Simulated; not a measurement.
Reference: HfS$_{2}$ (P-3m1), PBEsol+D3BJ, rigid bands (plane waves, PAW, scalar-relativistic); axes and stresses refer to this cell.

```yaml
crystal:
  lattice:
    - [3.54750, 0.00000, 0.00000]
    - [-1.77375, 3.07223, 0.00000]
    - [0.00000, 0.00000, 5.57597]
  atoms:
    - { symbol: Hf, position: [0.00000, 0.00000, 0.00000] }
    - { symbol: S, position: [0.66667, 0.33333, 0.73804] }
    - { symbol: S, position: [0.33333, 0.66667, 0.26196] }
```

The electron mass along z is 1.31 mₑ and the hole mass along z is 0.21 mₑ. The hole conductivity mass is 0.51 mₑ.

Question: Change: spin-orbit coupling switched on. What happens to electron mass along z, hole mass along z, hole conductivity mass?

Answer: electron mass along z moves little, to 1.31 mₑ; hole mass along z moves little, to 0.21 mₑ; hole conductivity mass moves little, to 0.51 mₑ.

Masses are for dilute carriers at 300 K, harmonic means over directions unless an axis is named. Spin-orbit coupling is left out unless a row names it. 

Computed structure with no diffraction record at hand here (it may be known, metastable or hypothetical): HfS2 (P-3m1). PBEsol with a dispersion correction tends to overbind, so the cell can be several per cent short, in bad cases over ten, which usually narrows a gap: HfS2 (P-3m1).
